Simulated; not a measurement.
Start of a relaxation of zinc blende InP, (001) cell, strained to GaAs (held in plane at the lattice of GaAs):

```yaml
crystal:
  lattice:
    - [4.06417, 0.00000, 0.00000]
    - [0.00000, 4.06417, 0.00000]
    - [0.00000, 0.00000, 6.09825]
  atoms:
    - { symbol: In, position: [0.00000, 0.00000, 0.00000] }
    - { symbol: P, position: [0.50000, 0.00000, 0.25000] }
    - { symbol: In, position: [0.50000, 0.50000, 0.50000] }
    - { symbol: P, position: [0.00000, 0.50000, 0.75000] }
```

All values below come from PBE (plane waves to 420 eV, PAW). No spin–orbit coupling. Its k-point mesh 8×8×5, Fermi–Dirac width 0.01 eV.

Held fixed: cell quantities a, b, angles; free forces relaxed under 0.01 eV/Å.

What does it relax into, and how much energy is released?

The energy falls by 0.006 eV, and the end has space group I-4m2, which the start had and the run cannot lower.

```yaml
crystal:
  lattice:
    - [4.06417, 0.00000, 0.00000]
    - [0.00000, 4.06417, 0.00000]
    - [0.00000, 0.00000, 6.17692]
  atoms:
    - { symbol: In, position: [0.00000, 0.00000, 0.00000] }
    - { symbol: P, position: [0.50000, 0.00000, 0.25000] }
    - { symbol: In, position: [0.50000, 0.50000, 0.50000] }
    - { symbol: P, position: [0.00000, 0.50000, 0.75000] }
```
